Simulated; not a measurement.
Antifluorite K2O was calculated with LDA (plane waves, PAW).

The input as run:

Input:
```yaml
crystal:
  lattice:
    - [0.0, 3.0494170109, 3.0494170109]
    - [3.0494170109, 0.0, 3.0494170109]
    - [3.0494170109, 3.0494170109, 0.0]
  atoms:
    - { symbol: K, position: [0.25, 0.25, 0.25] }
    - { symbol: K, position: [0.75, 0.75, 0.75] }
    - { symbol: O, position: [0.0, 0.0, 0.0] }
basis:
  ecutwfc: 520
  ecutrho_ratio: 4
  xc_grid: 2
kpoints:
  mp_grid: { grid: [10, 10, 10] }
hamiltonian:
  xc: lda
  dispersion: none
  pseudopotentials: { kind: paw }
scf:
  occupations: { method: fermi_dirac, width: 0.01 }
  convergence: { dr2_threshold: 0.0000000003 }
output:
  forces: true
  stress: true
  eigenvalues: true
```

Problem. How many irreducible k-points, plane waves at Γ does the program set up, and what pressure does the run end with?

Solution. 47 irreducible k-points, 1471 plane waves at Γ; P = 1.70 GPa, so the cell is compressed on average and its volume would grow at this level.

From the output:

```
Crystal: 3 atoms, lattice volume = 56.713 Å³
Basis set: ecut = 520 eV, 1471 PW (Γ), exchange–correlation on 72×72×72 points (8 copies of the dense FFT grid, shifted against one another)
Bands: 16, of which v1, the nominal top of the filled ones, is band 12 counted from 1 (11 counted from 0)
Symmetry: 48 space group operations
Space group: Fm-3m (ITA 225), of the structure as read, at distance tolerance 3.8e-5 Å
k-points: 47 of 1000
Functional: x = slater, c = lda
SCF iter   1: F=—  HF=-3548.748875 eV  |F-HF|=—  |Δ(HF+E_count)|=         —  Δρ=1.57e-2  dr2=1.48e-1
SCF iter   2: F=—  HF=-3548.760271 eV  |F-HF|=—  |Δ(HF+E_count)|=   1.14e-2  Δρ=1.97e-2  dr2=2.01e-1
  ...
SCF iter   7: F=—  HF=-3548.717880 eV  |F-HF|=—  |Δ(HF+E_count)|=   4.18e-7  Δρ=1.54e-6  dr2=1.28e-9
SCF iter   8: F=-3548.717880 eV  HF=-3548.717880 eV  |F-HF|=2.50e-11  |Δ(HF+E_count)|=  4.39e-10  Δρ=2.24e-7  dr2=3.58e-11
SCF 1 converged in 8 iterations: F = -3548.717880 eV  dr2 = 3.58e-11
SCF converged after 8 iterations
Free energy (F): -3548.717880 eV
Internal energy: -3548.717880 eV  (E = F + TS)
E sigma→0 (E₀):  -3548.717880 eV
Fermi energy:    6.940600 eV
--- Forces (eV/Å), atoms counted from 1 ---
  atom   1  K     -0.00000000     0.00000000    -0.00000000
  atom   2  K      0.00000000    -0.00000000     0.00000000
  atom   3  O     -0.00000000     0.00000000     0.00000000
--- Stress (GPa, compression-positive) ---
        1.700218      -0.000000       0.000000
        0.000000       1.700218       0.000000
        0.000000      -0.000000       1.700218
  P = ⅓ Tr σ = 1.7002 GPa (17.002 kbar)
```

The cell is one volume of an energy–volume scan, off the minimum.

The PAW data were made under PBE.

The result took roughly 3 core-seconds.

The program is a first-principles code.
